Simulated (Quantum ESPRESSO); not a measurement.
One base run on Ge (P6_3/mmc, 8 atoms in the cell) and variants with one or two settings moved

```yaml
crystal:
  lattice:
    - [4.00312, 0.00000, 0.00000]
    - [-2.00156, 3.46680, 0.00000]
    - [0.00000, 0.00000, 13.15671]
  atoms:
    - { symbol: Ge, position: [0.00000, 0.00000, 0.40685] }
    - { symbol: Ge, position: [0.00000, 0.00000, 0.59315] }
    - { symbol: Ge, position: [0.00000, 0.00000, 0.90685] }
    - { symbol: Ge, position: [0.00000, 0.00000, 0.09315] }
    - { symbol: Ge, position: [0.33333, 0.66667, 0.34406] }
    - { symbol: Ge, position: [0.66667, 0.33333, 0.65594] }
    - { symbol: Ge, position: [0.66667, 0.33333, 0.84406] }
    - { symbol: Ge, position: [0.33333, 0.66667, 0.15594] }
```

Base run A: Quantum ESPRESSO with PBE, PSlibrary PAW (PBE) pseudopotentials, self-consistent single point.

Its settings: ecutwfc = 30 Ry; ecutrho = 180 Ry; occupations = smearing; smearing = methfessel-paxton; degauss = 0.0073499 Ry; potentials = {Ge: Ge.pbe-n-kjpaw_psl.1.0.0.UPF}; K_POINTS = automatic 6 6 2 1 1 1; conv_thr = 1e-10 Ry.

The starting cell comes from a database of computed structures (which also holds hypothetical and non-ambient phases and stackings), without a prior relaxation at this level. In the base run, with a pressure of about 3 GPa the cell is away from its equilibrium volume at this level. The shifted mesh does not hold Γ, so a gap read on it misses any band edge there.

ΔF is the free energy per atom less that of run A. 

| run | change | ΔF (meV/atom) | pressure (GPa) | largest force (eV/Å) | k-points | valence electrons |
|---|---|---|---|---|---|---|
| A | base | 0.00 | 3.26 | 0.005 | 12 | 32 |
| B | ecutwfc: 30 Ry → 27 Ry; ecutrho: 180 Ry → 162 Ry | 2.0 | 3.20 | 0.005 | 12 | 32 |
| C | K_POINTS: automatic 6 6 2 1 1 1 → automatic 6 6 2 0 0 0 | 15.0 | 3.31 | 0.016 | 14 | 32 |
| D | conv_thr: 1e-10 Ry → 7.3e-14 Ry | 0.00 | 3.26 | 0.005 | 12 | 32 |
| E | nbnd: default → 48 | 0.00 | 3.26 | 0.005 | 12 | 32 |
| F | 1 x 1 x 2 supercell, mesh divided to match; K_POINTS: automatic 6 6 2 1 1 1 → automatic 6 6 1 1 1 1 | 0.00 | 3.26 | 0.005 | 12 | 64 |
| G | mixing_beta: default → 0.6 | 0.00 | 3.26 | 0.005 | 12 | 32 |
| H | mixing_ndim: default → 2 | 0.00 | 3.26 | 0.005 | 12 | 32 |
| I | mixing_beta: default → 0.5; mixing_mode: default → plain | 0.00 | 3.26 | 0.005 | 12 | 32 |

Run C against A: The free energy rises by 15.0 meV/atom, the pressure stays near 3.31 GPa while the zz stress (positive for compression) goes from 3.29 to 2.99 GPa, the largest force goes from 0.005 to 0.016 eV/Å and no clean gap remains on the mesh (levels overlap or are partly filled), against 0.54 eV before.

Run D against A: The free energy is nearly the same (within 1 meV/atom), the pressure stays at 3.26 GPa, the largest force stays at 0.005 eV/Å and the gap on the mesh stays at 0.540 eV.
